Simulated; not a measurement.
Consider HfN in the rock salt structure (space group Fm-3m, No. 225; a = 4.502 Å; relaxed with 0.1 eV smearing). Axes: x, y, z lie along the cube axes.

Perturbation: uniaxial stress, 5 GPa tension along x, with the cell and atoms free to relax against it.

Levels (PAW): PBEsol (420 eV, spin-orbit coupling left out); PBEsol+SOC (420 eV, noncollinear with spin-orbit coupling).

The geometry is relaxed with PBEsol.

| Property | Value |
|---|---|
| PBEsol pressure | -1.7 GPa |

With PBEsol+SOC at the same geometry, the pressure drops by 0.4 GPa (-1.7 GPa → -2.1 GPa).

Single points use the geometry relaxed with PBEsol. The spin-orbit shifts are approximate. Load acts through the strain it causes; cell and atoms are relaxed under it. Beyond what the load breaks, stability against distortions was not tested. The runs without spin-orbit coupling are not spin-polarised. An odd electron count without spin: HfN.
